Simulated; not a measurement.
A structure of (ZnS)2/(CdS)6 wurtzite (11-20) superlattice on ZnS (ZnS held in this type, which need not be the stable form) off equilibrium:

```xyz
32
Lattice="6.6598 0.0000 0.0000 0.0000 6.3057 0.0000 0.0000 0.0000 17.1784" Properties=species:S:1:pos:R:3 pbc="T T T"
Zn     0.0000     0.0000     0.0000
S      0.0000     2.3709     0.0000
Zn     4.4398     3.1528     0.0000
S      4.4398     5.5238     0.0000
Zn     3.3299     0.0000     1.9226
S      3.3299     2.3709     1.9226
Zn     1.1100     3.1528     1.9226
S      1.1100     5.5238     1.9226
Cd     0.0000     0.0000     3.9950
S      0.0000     2.3709     3.9950
Cd     4.4398     3.1528     3.9950
S      4.4398     5.5238     3.9950
Cd     3.3299     0.0000     6.2172
S      3.3299     2.3709     6.2172
Cd     1.1100     3.1528     6.2172
S      1.1100     5.5238     6.2172
Cd     0.0000     0.0000     8.4394
S      0.0000     2.3709     8.4394
Cd     4.4398     3.1528     8.4394
S      4.4398     5.5238     8.4394
Cd     3.3299     0.0000    10.6616
S      3.3299     2.3709    10.6616
Cd     1.1100     3.1528    10.6616
S      1.1100     5.5238    10.6616
Cd     0.0000     0.0000    12.8838
S      0.0000     2.3709    12.8838
Cd     4.4398     3.1528    12.8838
S      4.4398     5.5238    12.8838
Cd     3.3299     0.0000    15.1060
S      3.3299     2.3709    15.1060
Cd     1.1100     3.1528    15.1060
S      1.1100     5.5238    15.1060
```

All values below come from PBE (plane waves to 420 eV, PAW). Spin–orbit coupling is left out. Its k-point mesh 4×4×2, Fermi–Dirac width 0.01 eV.

Question: What forces act on the atoms (eV/Å, in the order given), and what is the pressure?

Answer: 
```json
[
 {"atom": "Zn1", "Fx": "0.082", "Fy": "-0.027", "Fz": "-0.272"},
 {"atom": "S2", "Fx": "-0.465", "Fy": "-0.402", "Fz": "0.500"},
 {"atom": "Zn3", "Fx": "-0.082", "Fy": "-0.027", "Fz": "-0.272"},
 {"atom": "S4", "Fx": "0.465", "Fy": "-0.402", "Fz": "0.500"},
 {"atom": "Zn5", "Fx": "0.082", "Fy": "-0.027", "Fz": "0.272"},
 {"atom": "S6", "Fx": "-0.465", "Fy": "-0.402", "Fz": "-0.500"},
 {"atom": "Zn7", "Fx": "-0.082", "Fy": "-0.027", "Fz": "0.272"},
 {"atom": "S8", "Fx": "0.465", "Fy": "-0.402", "Fz": "-0.500"},
 {"atom": "Cd9", "Fx": "1.002", "Fy": "-0.542", "Fz": "0.417"},
 {"atom": "S10", "Fx": "1.725", "Fy": "0.954", "Fz": "-0.310"},
 {"atom": "Cd11", "Fx": "-1.002", "Fy": "-0.542", "Fz": "0.417"},
 {"atom": "S12", "Fx": "-1.725", "Fy": "0.954", "Fz": "-0.310"},
 {"atom": "Cd13", "Fx": "1.171", "Fy": "-0.682", "Fz": "0.004"},
 {"atom": "S14", "Fx": "1.434", "Fy": "0.701", "Fz": "0.030"},
 {"atom": "Cd15", "Fx": "-1.171", "Fy": "-0.682", "Fz": "0.004"},
 {"atom": "S16", "Fx": "-1.434", "Fy": "0.701", "Fz": "0.030"},
 {"atom": "Cd17", "Fx": "1.182", "Fy": "-0.689", "Fz": "-0.003"},
 {"atom": "S18", "Fx": "1.404", "Fy": "0.687", "Fz": "-0.006"},
 {"atom": "Cd19", "Fx": "-1.182", "Fy": "-0.689", "Fz": "-0.003"},
 {"atom": "S20", "Fx": "-1.404", "Fy": "0.687", "Fz": "-0.006"},
 {"atom": "Cd21", "Fx": "1.182", "Fy": "-0.689", "Fz": "0.003"},
 {"atom": "S22", "Fx": "1.404", "Fy": "0.687", "Fz": "0.006"},
 {"atom": "Cd23", "Fx": "-1.182", "Fy": "-0.689", "Fz": "0.003"},
 {"atom": "S24", "Fx": "-1.404", "Fy": "0.687", "Fz": "0.006"},
 {"atom": "Cd25", "Fx": "1.171", "Fy": "-0.682", "Fz": "-0.004"},
 {"atom": "S26", "Fx": "1.434", "Fy": "0.701", "Fz": "-0.030"},
 {"atom": "Cd27", "Fx": "-1.171", "Fy": "-0.682", "Fz": "-0.004"},
 {"atom": "S28", "Fx": "-1.434", "Fy": "0.701", "Fz": "-0.030"},
 {"atom": "Cd29", "Fx": "1.002", "Fy": "-0.542", "Fz": "-0.417"},
 {"atom": "S30", "Fx": "1.725", "Fy": "0.954", "Fz": "0.310"},
 {"atom": "Cd31", "Fx": "-1.002", "Fy": "-0.542", "Fz": "-0.417"},
 {"atom": "S32", "Fx": "-1.725", "Fy": "0.954", "Fz": "0.310"}
]
```

Pressure: 7.21 GPa.
